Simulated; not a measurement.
## What P on a Mo site (antisite) does to MoP

The reference is an 8-atom supercell of MoP (space group P-6m2, No. 187; a = 3.206 Å, c = 3.174 Å) at its relaxed geometry.

It is then changed as follows: one Mo atom is replaced by P, atoms relaxed at fixed cell, starting from a slightly rattled geometry.

Method: PBEsol, PAW, 420 eV (no spin-orbit coupling). Settings: 12×12×12 k-points, 0.05 eV Fermi–Dirac smearing.

```json
{
 "pressure": "5.2 GPa (base 0.0 GPa)",
 "largest_displacement_of_a_host_atom_from_its_site_in_the_perfect_cell": "0.12 Å",
 "shift_of_the_substituted_atom_off_its_lattice_site": "0.76 Å"
}
```

In so small a cell the defect repeats every few ångströms: this is an ordered compound, not a dilute defect. All final runs are without spin polarisation. The defect cell, Mo3P5, has an odd electron count. The defect cell is not spin-polarised.
